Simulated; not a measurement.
Defect migration in Li2Se (Fm-3m): Se vacancy, charge state +2. Method: PBE, PAW (plane waves to 420 eV).

Settings: 96 host sites, the relaxed PBE lattice, the Γ point alone, smearing 0.01 eV, spin-restricted, no image-charge correction. Energies are static. The charge state is imposed; whether it is stable for some Fermi level was not computed. Forms of the defect that were not tried may lie lower.

Barriers: single points on a 2×2×2 k-point mesh shifted by half a step at the bands' geometries.

The only route run: a nearby Se atom hops onto the vacant site; the atom moves 4.22 Å along (0.00, -0.50, 0.50) of the unit cell; the moving atom starts with neighbours 2 Li at 2.48, 6 Li at 2.63 Å and ends with 2 Li at 2.48, 6 Li at 2.63 Å. Its barrier is 1.85 eV. The saddle point's order was not checked, and it lies on a symmetry element of the cell, where a band can be held. The defect has 12 equivalent sites to jump to, 4.25 Å away. Attempt frequency: take 10 THz as a typical guess.

Task: Estimate the defect's diffusion coefficient at 800 K, how far it wanders in 1 min, and how much an error of 0.1 eV in the barrier would matter.

Result: kT = 0.0689 eV, so each jump happens at Γ = ν exp(−E/kT) = 1.0e13 × exp(−26.84) ≈ 2.2e+01 s⁻¹. For uncorrelated jumps in a cubic host D = z λ² Γ / 6 = 12 × (4.25e-8 cm)² × 2.2e+01 / 6 ≈ 7.9e-14 cm²/s. The root-mean-square distance is √(6Dt) ≈ 50 nm. An error of 0.1 eV changes D by a factor exp(0.1/kT) ≈ 4.3, and the distance by its square root. This is the isolated defect's own diffusivity; trapping, its concentration and zero-point motion are left out.
